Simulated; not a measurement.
Terminations of the (210) surface of germanium, measured from the surface 'Cl on a one-bond Ge at depth 0.6 Å, H on the other 3 dangling bonds'. Atoms come from or go to: Cl: ½ Cl2(g), F: ½ F2(g), H: ½ H2(g). ΔE is the energy of forming the row's surface from that one (negative: more stable at these reservoirs); the vacuum level's shift is aligned on the shared bottom. No zero-point or thermal terms. These are constructed structures in small cells; real faces may alloy, dewet or reconstruct in larger ones, and not all known structures of the face are among them. Slabs of about 13 Å with all that they carry, Fermi-Dirac smearing of 0.025 eV. Bottom of the slabs: built like the top, H on every dangling bond, free. Relaxed from the named starts with such symmetry as they have, on meshes of like density; energies extrapolated to zero smearing; no spin-orbit coupling, no U. Spin-polarised runs, if any, are marked in brackets, and their order is one that fits the cell; the others ran without spin. Where a second, spin-polarised start was run, the lower counts. A dash marks a value that is undefined for that row (no clear gap, or no work function of a gapped slab) or was not read reliably on its mesh.

Level of theory: PBE (plane waves to 420 eV, PAW).

| surface | atoms added per 1x1 | ΔE per 1x1 (eV) | slab gap (eV) | shift of the vacuum level (eV) |
|---|---|---|---|---|
| no caps [spin start, no net moment] | -1 Cl, -3 H | 2.71 | 0.24 | -0.87 |
| rebonded: 1 pair of surface atoms bonded, no caps (like top atoms buckled by 0.5 Å) | -1 Cl, -3 H | 2.87 | 0.26 | -0.98 |
| rebonded: 1 pair of surface atoms bonded, Cl on every dangling bond (1 Ge–Ge bonds formed) | +1 Cl, -3 H | -0.89 | – | 0.66 |
| Cl on a one-bond Ge at depth 0.6 Å, H on the other 3 dangling bonds | none | 0.00 | 0.91 | 0.00 |
| rebonded: 1 pair of surface atoms bonded, F on every dangling bond (1 Ge–Ge bonds formed) | -1 Cl, +2 F, -3 H | -4.11 | – | 1.06 |
| Cl on a one-bond Ge at depth 1.3 Å, H on the other 3 dangling bonds | none | 0.15 | [?] | -0.21 |

Q: Fill in the missing entries.

A: 
- Cl on a one-bond Ge at depth 1.3 Å, H on the other 3 dangling bonds, slab gap (eV): 1.04
